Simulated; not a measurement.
The parent structure is C in the diamond structure (space group Fd-3m, No. 227; a = 3.5716 Å).

(Cell as relaxed with PBE.)

Levels (PAW, earlier PAW set): PBE (420 eV, without spin-orbit coupling); r2SCAN (500 eV, without spin-orbit coupling).

Each level relaxes its own structure.

| base | PBE | r2SCAN |
|---|---|---|
| volume per atom | 5.695 Å³ | 5.641 Å³ |
| lattice parameter a | 3.572 Å | 3.560 Å |
| band gap | 4.13 eV | 4.36 eV |

Now apply this change: a hydrostatic pressure of 0.3 GPa.

```
quantity                                    PBE                          r2SCAN
---------------  ------------------------------  ------------------------------
volume per atom                        5.691 Å³                        5.637 Å³
band gap                                4.13 eV                         4.36 eV
gap character    indirect, Γ → Γ–X (71 % along)  indirect, Γ → Γ–X (71 % along)
```

PBE's volume per atom lies 0.05 Å³ above r2SCAN's (1.0 %); PBE's band gap lies 0.23 eV below r2SCAN's; the two agree on the gap character. Neither level is exact; r2SCAN is the comparison here, not a measurement.

Load acts through the strain it causes; cell and atoms are relaxed under it. Stability against distortions was not tested.
